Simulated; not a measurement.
The parent structure is MgSe in the rock salt structure (space group Fm-3m, No. 225; a = 5.4733 Å). Axes: x, y, z lie along the cube axes.

Modification: biaxial strain +0.69 %, plane normal [110], relaxed out of plane (Cartesian); in-plane vectors clamped, the third vector and the atoms free.

Levels (PAW, earlier PAW set): r2SCAN (500 eV, scalar-relativistic without spin-orbit coupling); HSE06+SOC (420 eV, with spin-orbit coupling).

The geometry is relaxed with r2SCAN.

```
Item                                         Result
----------------------------  ---------------------
r2SCAN band gap                             2.41 eV
r2SCAN valence-band top at Γ  0.00, -0.03, -0.10 eV
```

Predict the band gap and valence-band top at Γ from HSE06+SOC.

The band gap rises by 0.031 eV (2.41 eV → 2.45 eV); the valence-band top at Γ (three highest Kramers pairs, from the VBM) goes from 0.00, -0.03, -0.10 eV to 0.00, -0.06, -0.49 eV.

A biaxial case was relaxed in a doubled cell and then solved in the primitive one. Single points use the geometry relaxed with r2SCAN. HSE06 was sampled on its mesh, a few special points and the semilocal edge points, so its gap is an upper bound. The spin-orbit shifts are approximate. No phonon test of stability was made.
